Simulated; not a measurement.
**V2O3: response to strain**

Consider V$_{2}$O$_{3}$ in the corundum structure (space group R-3c, No. 167; a = 4.7752 Å, c = 14.2339 Å (hexagonal axes); ferromagnetic). Axes: x lies along a and z along c of the hexagonal cell.

Strains are applied to the cell and any free atomic positions relax; under biaxial strain the out-of-plane vector relaxes too.

Level of theory: PBEsol (PAW; 420 eV plane waves; scalar-relativistic without spin-orbit coupling), earlier PAW set.

Notes on the quantities. energy relative to the base: free energy F; pressure: mean of the normal stresses, compression positive.

```csv
change,energy relative to the base,volume per atom,pressure
base,0 meV/atom,9.37 Å³,0.0 GPa
"biaxial strain +1.19 %, plane normal [001], relaxed out of plane",+2.6 meV/atom,9.48 Å³,-2.5 GPa
isotropic strain −0.76 %,+4.0 meV/atom,9.16 Å³,6.1 GPa
uniaxial strain ε_xx = +1.17 %,+1.4 meV/atom,9.48 Å³,-2.8 GPa
```

The magnetic state is the one reached from the starting moments; the real material's order can differ, and small cells can't hold many antiferromagnetic ones. Without a gap, meshes like the base's 12×12×12 leave anisotropic stresses uncertain by several tenths of a GPa, and small strain energies with them. Stability against distortions was not tested. No Hubbard U is applied, and correlation can decide whether such a compound is a metal. The base started in P-1 and relaxed to R-3c at this level.
